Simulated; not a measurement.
Band offset of GaP/Ga0.625In0.375P (001) on GaP by the potential line-up, from a (001) superlattice of 6 double layers of GaP and 6 of Ga0.625In0.375P (both in the zinc blende type), in-plane lattice that of GaP; the cell holds Ga39P48In9 (the alloy is one fixed pattern in a 16-atom cell, repeated, and so ordered). Offsets are the edge of Ga0.625In0.375P less that of GaP.

Methods: PBE (plane waves to 420 eV, PAW); HSE06 (plane waves to 420 eV, PAW). Geometries and values that name no level are of the first. Scalar-relativistic, without spin–orbit coupling; PBE gaps are too small against experiment. Its k-point mesh 3×3×1, Fermi–Dirac width 0.01 eV. HSE06 ran on meshes of its own (5×5×4, 2×2×3); its edges and gaps are taken over the mesh and over extra points off it, mostly where PBE has its edges.

```csv
quantity (eV),GaP,Ga0.625In0.375P
valence edge over the bulk's mean potential (HSE06),2.932,3.380
conduction edge over the same (HSE06),5.257,5.193
```

In the superlattice the mean electrostatic potential energy in Ga0.625In0.375P lies -0.233 eV against that in GaP (PBE).

### Question
Work out the offsets and the type of alignment.

### Answer
Valence: 3.380 − (2.932) + (-0.233) = +0.215 eV. Conduction: 5.193 − (5.257) + (-0.233) = -0.297 eV. The junction is type I (straddling).
